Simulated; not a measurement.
Cost and result by functional for the surface energy of the (10-10) surface of hcp Mg in its 1x1 cell, outermost plane spacing 0.92 Å in the ideal cut, in the program (plane waves, PAW). Single points on the PBE structure, on one kind of machine; costs are rough ratios of the slab run's core time (references not counted) to the cheapest single point. r2SCAN's cost holds its higher cutoff (500 against 420 eV). Differences are taken against r2SCAN for comparison alone: no measured value is at hand, so the table doesn't rank accuracy.

Set-up: 10 atoms, 12.0 Å thick at the start; mesh 12x7x1; 0.1 eV smearing; dipole correction on; all atoms relaxed; start symmetry kept, larger cells not searched; no spin, no spin-orbit, no U. These notes are the PBE run's.

```
functional                     relative cost  surface energy (J/m²)  less r2SCAN (J/m²)
-----------------------------  -------------  ---------------------  ------------------
LDA                                        1                   0.70                0.01
PBEsol                                     1                   0.69                0.00
RPBE                                       1                   0.58               -0.12
r2SCAN                                     2                   0.69                0.00
PBE (the relaxed run's value)              –                   0.63               -0.07
```

The values span 0.12 J/m², while the single points' costs differ by a factor of roughly 2. Differences are of unrounded values.

The program is a first-principles code.
